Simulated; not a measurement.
Band offsets of GaN against AlN

Offsets in eV, GaN less AlN, by the potential line-up in superlattices of n layers of AlN and m of GaN; lattices are PBE's; HSE06 edges stand on the PBE line-up; where a layer carries a field, the mean of both interfaces. Materials are held in the type named, stable or not.

Values marked by level come from PBE (plane waves to 420 eV, PAW); HSE06 (plane waves to 420 eV, PAW). Geometries and values that name no level are of the first. Scalar-relativistic, without spin–orbit coupling; PBE gaps are too small against experiment. HSE06 ran on meshes of its own (9×9×4, 6×4×4, 4×4×6, 4×4×7); its edges and gaps are taken over the mesh and over extra points off it, mostly where PBE has its edges.

| type and plane | in-plane lattice | n/m | interfaces | ΔEv PBE | ΔEc PBE | ΔEv HSE06 | ΔEc HSE06 |
|---|---|---|---|---|---|---|---|
| (1) wurtzite (0001) | AlN -3 % | 6/6 | plain | +0.96 | -1.72 | +1.06 | -1.73 |
| (2) wurtzite (0001) | AlN | 4/4 | plain | +0.64 | -1.60 | +0.72 | -1.60 |
| (3) wurtzite (0001) | AlN | 6/6 | plain | +0.64 | -1.60 | +0.72 | -1.60 |
| (4) wurtzite (0001) | GaN -1 % | 6/6 | plain | [?] | -1.56 | [?] | -1.56 |
| (5) wurtzite (0001) | GaN -2 % | 6/6 | plain | [?] | -1.58 | [?] | -1.58 |
| (6) wurtzite (0001) | GaN +3 % | 6/6 | plain | -0.03 | -1.62 | +0.06 | -1.62 |
| (7) wurtzite (0001) | GaN | 4/4 | plain | +0.21 | -1.56 | +0.30 | -1.56 |
| (8) wurtzite (0001) | GaN | 6/6 | plain | +0.21 | -1.56 | +0.30 | -1.56 |
| (9) wurtzite (0001) | SiC | 6/6 | plain | +0.85 | -1.64 | +0.93 | -1.65 |
| (10) wurtzite (10-10) | AlN | 4/4 | plain | +0.77 | -1.33 | +0.85 | -1.32 |
| (11) wurtzite (10-10) | SiC | 4/4 | plain | +0.91 | -1.32 | +0.99 | -1.31 |
| (12) wurtzite (11-20) | AlN | 4/4 | plain | +0.78 | -1.33 | +0.86 | -1.32 |
| (13) wurtzite (11-20) | AlN | 7/7 | plain | +0.75 | -1.36 | +0.83 | -1.35 |
| (14) wurtzite (11-20) | SiC | 7/7 | plain | +0.87 | -1.34 | +0.95 | -1.34 |

Complete the blanks.


- (4) wurtzite (0001), ΔEv PBE: +0.36
- (4) wurtzite (0001), ΔEv HSE06: +0.45
- (5) wurtzite (0001), ΔEv PBE: +0.52
- (5) wurtzite (0001), ΔEv HSE06: +0.60
